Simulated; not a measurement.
For TiAs in the NiAs-type structure (P6_3/mmc, 4 atoms per cell), the program with PBEsol, DFPT electron-phonon coupling, linearised Boltzmann equation gives a transport coupling λ_tr = 0.398 and a Drude plasma energy ħω_p = 4.20 eV along z (a = (3.61, 0.00, 0.00) Å; b = (-1.80, 3.13, 0.00) Å; c = (0.00, 0.00, 6.06) Å).

**Question.** Estimate the resistivity at 300 K from the high-temperature formula ρ = 2π λ_tr k_B T / (ħ ε₀ ω_p²), and say how the full Boltzmann solution compares.

**Answer.** The scattering rate is 1/τ = 2π λ_tr k_B T/ħ = 9.82e13 s⁻¹ and ω_p = 6.38e15 s⁻¹, so ρ ≈ 27.2 μΩ·cm. The Boltzmann solution gives 24.7 μΩ·cm, 0.91 times the estimate.

A metal at this level (no band gap). Only scattering by harmonic phonons is included (no impurities, grain boundaries, electron-electron scattering or thermal expansion). Spin-orbit coupling is left out. Halving the electron mesh (28x28x16) moves the resistivity by up to 4 % at 300 K, the coupling by up to 5 %. Smearing 0.20 eV; phonons on a 5x5x3 q mesh, which this run doesn't test.

TiAs is known in the TiP-type structure, which has the same space group but a longer stacking sequence along c, so these values for the NiAs-type cell need not be those of a real sample.
